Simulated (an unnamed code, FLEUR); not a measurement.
An unnamed-code input for a self-consistent single point of NbRu (P1, 2 atoms in the cell) (DFT, PBEsol, plane waves, PAW files made with PBE):

Unnamed-code input:
```yaml
# NbRu
crystal:
  lattice:
    - [3.05347000, 0.00000000, 0.00000000]
    - [0.00000000, 3.05347000, 0.00000000]
    - [0.00000000, 0.00000000, 3.42502000]
  atoms:
    - { symbol: Nb, position: [0.00173400, 0.00592400, -0.00277300] }
    - { symbol: Ru, position: [0.49826600, 0.49407600, 0.50277300] }
kpoints:
  mp_grid: { grid: [8, 8, 7] }
hamiltonian:
  xc: pbesol
  pseudopotentials: { paw: { folder: ./paw }, kind: paw }
scf:
  occupations: { method: fermi_dirac, width: 0.0073 Ry }
output:
  forces: true
  eigenvalues: true
  stress: true
```

Problem. Translate this input to FLEUR.

Solution. One input that does it, except for the stress, which this FLEUR input doesn't compute (others would do too):

Input of the input generator:

```
NbRu crystal
&input film=f /
5.7702220298 0.0000000000 0.0000000000
0.0000000000 5.7702220298 0.0000000000
0.0000000000 0.0000000000 6.4723497714
1.0
1.0 1.0 1.0

2
41 0.0017340000 0.0059240000 -0.0027730000
44 0.4982660000 0.4940760000 0.5027730000

&comp jspins=1 /
&exco xctyp='PBEs' /
&kpt div1=8 div2=8 div3=7 gamma=t /
&end /
```

```xml
<?xml version="1.0" encoding="UTF-8" standalone="no"?>
<fleurInput fleurInputVersion="0.39">
   <comment>
      NbRu crystal                                                                                        
   </comment>
   <calculationSetup>
      <cutoffs Kmax="4.2" Gmax="16.8" GmaxXC="16.8" numbands="0"/>
      <scfLoop itmax="60" minDistance="0.00001" maxIterBroyd="15" imix="Anderson" alpha="0.05" precondParam="0.0" spinf="2.0"/>
      <coreElectrons ctail="T" frcor="F" kcrel="0" coretail_lmax="0"/>
      <xcFunctional name="PBEs" relativisticCorrections="F"/>
      <magnetism jspins="1"/>
      <soc l_soc="F" theta="0.0" phi="0.0" spav="F"/>
      <expertModes spex="0" secvar="F"/>
      <geometryOptimization l_f="T" forcealpha="1.0" forcemix="BFGS" epsdisp="0.00001" epsforce="0.00001"/>
      <ldaU l_linMix="F" mixParam="0.05" spinf="1.0"/>
   </calculationSetup>
   <cell>
      <bzIntegration valenceElectrons="27.0" mode="hist" fermiSmearingEnergy="0.00367493">
         <kPointListSelection listName="default-1"/>
         <!-- k-points included here -->
         <xi:include xmlns:xi="http://www.w3.org/2001/XInclude" href="kpts.xml"> </xi:include>
      </bzIntegration>
      <!-- symmetry operations included here -->
      <xi:include xmlns:xi="http://www.w3.org/2001/XInclude" href="sym.xml"> </xi:include>
      <bulkLattice scale="1.0">
         <bravaisMatrix>
            <row-1>    5.7702220298000002     0.0000000000000000     0.0000000000000000</row-1>
            <row-2>    0.0000000000000000     5.7702220298000002     0.0000000000000000</row-2>
            <row-3>    0.0000000000000000     0.0000000000000000     6.4723497714000002</row-3>
         </bravaisMatrix>
      </bulkLattice>
   </cell>
   <atomSpecies>
      <species name="Niobium (Nb)" element="Nb" atomicNumber="41">
         <mtSphere radius="2.40" gridPoints="827" logIncrement="0.015"/>
         <atomicCutoffs lmax="10" lnonsphr="8"/>
         <electronConfig flipSpins="F">
            <coreConfig>(1s1/2) (2s1/2) (2p1/2) (2p3/2) (3s1/2) (3p1/2) (3p3/2) (3d3/2) (3d5/2)</coreConfig>
            <valenceConfig>(4s1/2) (4p1/2) (4p3/2) (5s1/2) (4d3/2) (4d5/2)</valenceConfig>
            <stateOccupation state="(5s1/2)" spinUp="0.5" spinDown="0.5"/>
            <stateOccupation state="(4d3/2)" spinUp="0.8" spinDown="0.8"/>
            <stateOccupation state="(4d5/2)" spinUp="1.2" spinDown="1.2"/>
         </electronConfig>
         <energyParameters s="5" p="5" d="4" f="4"/>
         <lo type="SCLO" l="0" n="4" eDeriv="0"/>
         <lo type="SCLO" l="1" n="4" eDeriv="0"/>
      </species>
      <species name="Ruthenium (Ru)" element="Ru" atomicNumber="44">
         <mtSphere radius="2.40" gridPoints="827" logIncrement="0.015"/>
         <atomicCutoffs lmax="10" lnonsphr="8"/>
         <electronConfig flipSpins="F">
            <coreConfig>(1s1/2) (2s1/2) (2p1/2) (2p3/2) (3s1/2) (3p1/2) (3p3/2) (4s1/2) (3d3/2) (3d5/2)</coreConfig>
            <valenceConfig>(4p1/2) (4p3/2) (5s1/2) (4d3/2) (4d5/2)</valenceConfig>
            <stateOccupation state="(5s1/2)" spinUp="0.5" spinDown="0.5"/>
            <stateOccupation state="(4d3/2)" spinUp="1.4" spinDown="1.4"/>
            <stateOccupation state="(4d5/2)" spinUp="2.1" spinDown="2.1"/>
         </electronConfig>
         <energyParameters s="5" p="5" d="4" f="4"/>
         <lo type="SCLO" l="1" n="4" eDeriv="0"/>
      </species>
   </atomSpecies>
   <atomGroups>
      <atomGroup species="Niobium (Nb)">
         <relPos label="                   1">.0017340000 .0059240000 -.0027730000</relPos>
         <force calculate="T" relaxXYZ="TTT"/>
      </atomGroup>
      <atomGroup species="Ruthenium (Ru)">
         <relPos label="                   2">.4982660000 .4940760000 -.4972270000</relPos>
         <force calculate="T" relaxXYZ="TTT"/>
      </atomGroup>
   </atomGroups>
   <output dos="F" band="F" slice="F">
      <checks vchk="F" cdinf="F"/>
      <bandDOS minEnergy="-.5*Htr" maxEnergy="0.5*Htr" sigma="0.015" storeEVData="T"/>
      <vacuumDOS vacdos="F" integ="F" star="F" nstars="0" locx1="0.0" locy1="0.0" locx2="0.0" locy2="0.0" nstm="0" tworkf="0.0"/>
      <unfoldingBand unfoldBand="F" supercellX="1" supercellY="1" supercellZ="1"/>
      <plotting iplot="0" polar="F">
         <plot TwoD="T" vec1="  1.0  0.0  0.0" vec2="  0.0  1.0  0.0" vec3="  0.0  0.0  1.0" zero="  0.0  0.0  0.0" file="plot"/>
      </plotting>
      <chargeDensitySlicing numkpt="0" minEigenval="0.0" maxEigenval="0.0" nnne="0" pallst="F"/>
      <specialOutput eonly="F"/>
      <magneticCircularDichroism mcd="F" energyLo="-10.0" energyUp="0.0"/>
   </output>
  <!-- We include the file relax.xml here to enable relaxations (see documentation) -->
  <xi:include xmlns:xi="http://www.w3.org/2001/XInclude" href="relax.xml"> <xi:fallback/> </xi:include>
</fleurInput>
```

Basis, cutoffs, solver keys and any potentials are the target program's own. This input uses DFT, PBEsol, all-electron FLAPW (FLEUR), scalar-relativistic valence. The width in Ry is rounded to four decimals.

The starting cell comes from a database of computed structures (which also holds hypothetical and non-ambient phases and stackings), without a prior relaxation at this level. Its atoms were displaced at random from the sites of space group no. 123.
